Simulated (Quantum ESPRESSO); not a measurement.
Output of a Quantum ESPRESSO run (abridged):

```
     file Sb.pbe-n-kjpaw_psl.1.0.0.UPF: wavefunction(s)  5S renormalized
     Message from routine setup:
     using ibrav=0 with symmetry is DISCOURAGED, use correct ibrav instead
     G-vector sticks info
     --------------------
     sticks:   dense  smooth     PW     G-vecs:    dense   smooth      PW
     Sum         881     573    195                16561     8959    1701

     bravais-lattice index     =            0
     lattice parameter (alat)  =       8.5248  a.u.
     unit-cell volume          =     405.1604 (a.u.)^3
     number of atoms/cell      =            2
     number of atomic types    =            1
     number of electrons       =        10.00
     number of Kohn-Sham states=            9
     kinetic-energy cutoff     =      30.0000  Ry
     charge density cutoff     =     180.0000  Ry
     scf convergence threshold =      1.0E-11
     mixing beta               =       0.4000
     number of iterations used =            8  plain     mixing
     Exchange-correlation= SLA  PW   PBX  PBC
                           (   1   4   3   4   0   0   0)

     crystal axes: (cart. coord. in units of alat)
               a(1) = (   0.475216   0.274366   0.835998 )
               a(2) = (  -0.475216   0.274366   0.835998 )
               a(3) = (   0.000000  -0.548733   0.835998 )

     reciprocal axes: (cart. coord. in units 2 pi/alat)
               b(1) = (  1.052152  0.607460  0.398725 )
               b(2) = ( -1.052152  0.607460  0.398725 )
               b(3) = (  0.000000 -1.214921  0.398725 )

     ./Sb.pbe-n-kjpaw_psl.1.0.0.UPF
     Pseudo is Projector augmented-wave + core cor, Zval =  5.0
     Shape of augmentation charge: PSQ
     Using radial grid of 1243 points,  6 beta functions with:
     Q(r) pseudized with 0 coefficients

     atomic species   valence    mass     pseudopotential
     Sb                5.00   121.76000     Sb( 1.00)

     12 Sym. Ops., with inversion, found

   Cartesian axes

     site n.     atom                  positions (alat units)
         1        Sb     tau(   1) = (   0.0000000  -0.0000000   0.6727944  )
         2        Sb     tau(   2) = (   0.0000000  -0.0000000   1.8351993  )

     number of k points=    85  Methfessel-Paxton smearing, width (Ry)=  0.0200
                       cart. coord. in units 2pi/alat
        k(    1) = (   0.0000000   0.0000000   0.0000000), wk =   0.0027435
        k(    2) = (   0.0000000  -0.1349912   0.0443028), wk =   0.0164609
        k(    3) = (   0.0000000  -0.2699824   0.0886056), wk =   0.0164609
   [... 82 lines left out ...]

     Dense  grid:    16561 G-vectors     FFT dimensions: (  40,  40,  40)

     Smooth grid:     8959 G-vectors     FFT dimensions: (  30,  30,  30)

     Initial potential from superposition of free atoms

     starting charge       9.9988, renormalised to      10.0000

     Self-consistent Calculation

     iteration #  1     ecut=    30.00 Ry     beta= 0.40
     Davidson diagonalization with overlap
     ethr =  1.00E-02,  avg # of iterations =  6.3

     Threshold (ethr) on eigenvalues was too large:
     Diagonalizing with lowered threshold

     Davidson diagonalization with overlap
     ethr =  8.00E-05,  avg # of iterations =  6.1

     total energy              =    -695.32672571 Ry
     estimated scf accuracy    <       0.00802909 Ry

     iteration #  2     ecut=    30.00 Ry     beta= 0.40
     Davidson diagonalization with overlap
     ethr =  8.03E-05,  avg # of iterations =  1.0

     total energy              =    -695.32675407 Ry
     estimated scf accuracy    <       0.00283507 Ry

     iteration #  3     ecut=    30.00 Ry     beta= 0.40
     Davidson diagonalization with overlap
     ethr =  2.84E-05,  avg # of iterations =  1.4

     total energy              =    -695.32680449 Ry
     estimated scf accuracy    <       0.00000538 Ry

   [... 6 blocks of this kind left out ...]

     iteration # 10     ecut=    30.00 Ry     beta= 0.40
     Davidson diagonalization with overlap
     ethr =  5.32E-13,  avg # of iterations =  2.0

     total energy              =    -695.32682232 Ry
     estimated scf accuracy    <          1.0E-11 Ry

     iteration # 11     ecut=    30.00 Ry     beta= 0.40
     Davidson diagonalization with overlap
     ethr =  1.00E-13,  avg # of iterations =  2.0

     End of self-consistent calculation

          k = 0.0000 0.0000 0.0000 (  1129 PWs)   bands (ev):

    -5.9369   2.1279   4.8172   5.0601   5.0601   8.7922   9.5648   9.5648
    12.1055

          k = 0.0000-0.1350 0.0443 (  1121 PWs)   bands (ev):

    -5.7994   1.5201   4.8414   5.0114   5.2728   8.7970   9.2334   9.2873
    11.5487

   [... 83 blocks of this kind left out ...]

     the Fermi energy is     6.9536 ev

!    total energy              =    -695.32682232 Ry
     estimated scf accuracy    <          3.7E-12 Ry
     smearing contrib. (-TS)   =       0.00037886 Ry
     internal energy E=F+TS    =    -695.32720117 Ry

     The total energy is F=E-TS. E is the sum of the following terms:
     one-electron contribution =       8.83875759 Ry
     hartree contribution      =       0.92194502 Ry
     xc contribution           =     -24.44704858 Ry
     ewald contribution        =     -23.98223653 Ry
     one-center paw contrib.   =    -656.65861867 Ry

     convergence has been achieved in  11 iterations

     Forces acting on atoms (cartesian axes, Ry/au):

     atom    1 type  1   force =     0.00000000    0.00000000   -0.01726491
     atom    2 type  1   force =     0.00000000   -0.00000000    0.01726491

     Total force =     0.024416     Total SCF correction =     0.000002

          total   stress  (Ry/bohr**3)                   (kbar)     P=       36.36
   0.00026496   0.00000000   0.00000000           38.98        0.00        0.00
   0.00000000   0.00026496   0.00000000            0.00       38.98        0.00
   0.00000000   0.00000000   0.00021162            0.00        0.00       31.13

   JOB DONE.
```

Task: Reconstruct the input of this run.

Result: Other spellings and defaults could give the same log, and not every line can be read from it. The input that was run (DFT, PBE, plane waves, PSlibrary PAW (PBE) pseudopotentials):

```fortran
&CONTROL
 calculation = 'scf'
 prefix = 'sb'
 outdir = './out'
 pseudo_dir = './'
 tprnfor = .true.
 tstress = .true.
/
&SYSTEM
 ibrav = 0
 nat = 2
 ntyp = 1
 ecutwfc = 30
 ecutrho = 180
 occupations = 'smearing'
 smearing = 'mp'
 degauss = 0.019992
/
&ELECTRONS
 conv_thr = 1.0e-11
 mixing_beta = 0.4
/
ATOMIC_SPECIES
Sb   121.7600  Sb.pbe-n-kjpaw_psl.1.0.0.UPF
ATOMIC_POSITIONS {crystal}
Sb    0.2682600000    0.2682600000    0.2682600000
Sb    0.7317400000    0.7317400000    0.7317400000
K_POINTS {automatic}
9 9 9  0 0 0
CELL_PARAMETERS {angstrom}
   2.1437559102     1.2376980518     3.7712830000
  -2.1437559102     1.2376980518     3.7712830000
   0.0000000000    -2.4753961037     3.7712830000
```

The starting cell comes from a database of computed structures (which also holds hypothetical and non-ambient phases and stackings), without a prior relaxation at this level. Its lattice was rescaled by a random factor within 2.5 % of one. With a pressure of about 4 GPa the cell is away from its equilibrium volume at this level.
